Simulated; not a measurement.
## Ni2Si: pressure series

Start from Ni$_{2}$Si (space group Pnma, No. 62; a = 5.0210 Å, b = 3.7309 Å, c = 7.0762 Å; non-magnetic).

Cell and atoms are relaxed at each pressure.

The values are results of DFT with PBE, PAW potentials and a 420 eV plane-wave cutoff, without spin-orbit coupling, earlier PAW set, not measurements.

Notes on the quantities. enthalpy: H = E + PV relative to the base's energy.

```json
[
 {"case": "base", "enthalpy": "–", "shortest interatomic distance": "2.311 Å", "density": "7.29 g/cm³"},
 {"case": "pressure 0.3 GPa", "enthalpy": "+0.02 eV/atom", "shortest interatomic distance": "2.310 Å", "density": "?"},
 {"case": "pressure 0.7 GPa", "enthalpy": "+0.05 eV/atom", "shortest interatomic distance": "2.310 Å", "density": "7.32 g/cm³"},
 {"case": "pressure 1.5 GPa", "enthalpy": "+0.10 eV/atom", "shortest interatomic distance": "?", "density": "7.35 g/cm³"}
]
```

Problem. Complete the table.

Solution. 
- pressure 0.3 GPa, density: 7.30 g/cm³
- pressure 1.5 GPa, shortest interatomic distance: 2.307 Å

Load acts through the strain it causes; cell and atoms are relaxed under it. Whether these cells are dynamically stable was not tested. Starting moments died away, wholly or in part, for the base; another magnetic solution may exist. The final runs are not spin-polarised.
